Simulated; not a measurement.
Structure of molten Si$_{24}$O$_{48}$Li (periodic cell): The frame is taken from the liquid, at a set temperature of 3500 K (mean kinetic temperature of the stretch 3648 K), run with the CHGNet potential and a short-range wall. O atoms were pushed apart under 1.9 Å during the dynamics, to hinder bonds among them. The volume is set by the preparation, not predicted. It is a model cell: composition and starting density were chosen by hand, and all elements were melted together. Formal charges leave 1 electron over. Levels lie close to the Fermi energy in this frame, and no moments were tried. The stretch lasted under a few ps.

```xyz
73
Lattice="10.3029 0.0000 0.0000 0.0000 10.3029 0.0000 0.0000 0.0000 10.3029" Properties=species:S:1:pos:R:3 pbc="T T T"
Si     2.0734    10.2494     9.6362
Si     2.0812     1.1140     3.6948
Si     9.6953     2.7386     4.0787
Si     2.7253     8.1254     7.8387
Si     3.4725     7.8168     0.1461
Si     4.4662     0.1709     4.7481
Si     0.2941     8.5450     2.8652
Si     9.9918     6.1294     1.1766
Si     5.2913     8.0715     2.9023
Si     8.9932     3.5051     1.3457
Si     9.9603     7.3198     8.6093
Si     5.9186     3.1903     0.8882
Si     4.7796     8.2661     6.6955
Si     3.2979     2.1325     0.9246
Si     8.3855     3.5024     6.3138
Si     4.5409     5.1161     3.2166
Si     2.7336     5.0993     1.1759
Si     7.3213     6.5583     6.7204
Si     7.0693     1.1461     5.0083
Si     8.8096     2.5768     8.8111
Si     7.9723     8.4876     4.5921
Si     5.5810     3.9587     8.8049
Si     9.6942    10.0589     9.9360
Si     4.2436     5.2321     6.2380
O      9.8496     3.0783     2.4954
O      7.4279     4.8835     6.8774
O      8.3930     0.7382     9.6354
O      2.5433     8.9557     0.4651
O      5.7883     1.2397     4.1202
O      9.8252     9.3959     1.5339
O      4.0267     4.2927     4.8531
O      9.4252     8.6401     4.1665
O      3.4117     7.5068     6.4452
O      4.1075     8.2117     8.9008
O      3.2846     1.1660     4.9107
O     10.0093     8.9856     8.8960
O      0.5372     0.7505     9.4704
O      0.5665     7.0681     2.3245
O      4.5617     9.0542     3.9481
O      6.3068     7.8727     7.3261
O      4.5718     4.8600     7.9269
O      2.9747     5.5154     2.7314
O      3.1737     6.3908     0.1303
O     10.1214     6.4268     9.8858
O      5.3134     3.8591     2.3593
O      5.3689     6.4267     5.7517
O      5.0963     6.4168     2.5702
O      7.8080     7.1309     5.3315
O      4.9042     2.6432     8.5937
O      6.0505     4.3895    10.1930
O      6.9953     8.5725     3.2353
O      9.4477     2.8177     7.0444
O      2.9906     3.5905     0.6009
O      7.3403     2.8979     1.7849
O      7.1007     2.7572     9.2317
O      1.4031     9.7123     3.3798
O      2.4711     9.6110     8.1296
O      2.9110     1.1656     9.9930
O      8.7315     5.0799     1.7473
O      9.5405     3.4759    10.0161
O      1.2548     7.1420     7.8987
O      2.3158     1.5880     2.3050
O      5.0138     1.7936     1.0477
O      7.5120     9.6595     5.6751
O      7.0005     1.9607     6.4614
O      8.5120     1.6717     4.4837
O      0.8462     2.0096     4.2253
O      5.0313     9.7540     6.1420
O      4.9122     8.5456     1.4238
O      0.8994     4.9137     1.4635
O      8.5268     6.9581     7.8016
O      9.2397     4.2584     4.8643
Li     9.2396     5.9920     3.8087
```

Computed with PBE, scalar-relativistic without spin-orbit coupling (plane waves to 420 eV, PAW). Sampling: the zone centre alone; Fermi-Dirac width 0.1 eV; no spin polarisation, though the count of electrons is odd. One k-point is coarse where levels lie close to the Fermi energy, as here: forces can move by some tenths of an eV/Å on a denser mesh.

What static pressure (without the ions' kinetic part) does the frame have on this sampling and cutoff?

0.11 GPa

Which atoms bear the largest forces, and how large is the r.m.s. force component?

Si5 (11.39 eV/Å along [0.82, 0.57, 0.06]), Si15 (11.35 eV/Å along [-0.81, 0.39, -0.43]), O52 (9.89 eV/Å along [0.54, -0.33, 0.78]), O43 (9.52 eV/Å along [-0.23, -0.96, 0.15]), Si13 (8.90 eV/Å along [0.99, -0.15, -0.03]), O62 (8.40 eV/Å along [0.45, 0.32, -0.84]), Si7 (7.92 eV/Å along [-0.28, 0.96, -0.04]), Si10 (7.49 eV/Å along [-0.84, 0.02, -0.55]). The r.m.s. component is 2.97 eV/Å.
